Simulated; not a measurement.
We consider CsCl-type FeAl, described by BLYP (plane waves, PAW).

Run with plane-wave cutoff 520 eV, 18×18×18 k mesh, Fermi–Dirac smearing 0.05 eV, no spin polarisation, scalar-relativistic PAW data made under PBE.

Energies at three volumes about the minimum:

```json
[
 {"V (Å³/atom)": "11.884", "E − E_lowest (meV/atom)": "2.59"},
 {"V (Å³/atom)": "12.127", "E − E_lowest (meV/atom)": "0.00"},
 {"V (Å³/atom)": "12.369", "E − E_lowest (meV/atom)": "2.39"}
]
```

### Question
Fit a parabola by hand: where is the minimum, what lattice constant follows, and what is the bulk modulus?

### Answer
Slopes: (0.00 − 2.59)/(12.127 − 11.884) = -10.658 and (2.39 − 0.00)/(12.369 − 12.127) = 9.876 meV/Å³. Curvature E″ = 2 × (9.876 − (-10.658))/(12.369 − 11.884) = 84.676 meV/Å⁶. From the middle of the first interval, the slope vanishes at V0 = 12.0055 − (-10.658)/84.676 = 12.131 Å³/atom. B = V0 E″ = 12.131 × 84.676 meV/Å³ × 0.1602 GPa per meV/Å³ = 165 GPa. With 2 atoms in the cube, a = (2 × 12.131)^(1/3) = 2.895 Å. The full Birch–Murnaghan fit to all volumes gives V0 = 12.127 Å³/atom and B0 = 164 GPa.

Measured, for comparison: bulk modulus 152 GPa (room temperature, no zero-point or thermal correction; as tabulated in Yamada et al. (2019), arXiv:1910.09660); lattice constant a 2.910 Å (room temperature, no zero-point or thermal correction; as tabulated in Liu et al. (2023), doi:10.1107/s2414314623010659). Computed (rounded) less measured: bulk modulus +8 %. A static lattice is as a rule a little smaller and stiffer than an uncorrected measurement, which narrows the difference in the bulk modulus and would widen misses of the other sign.
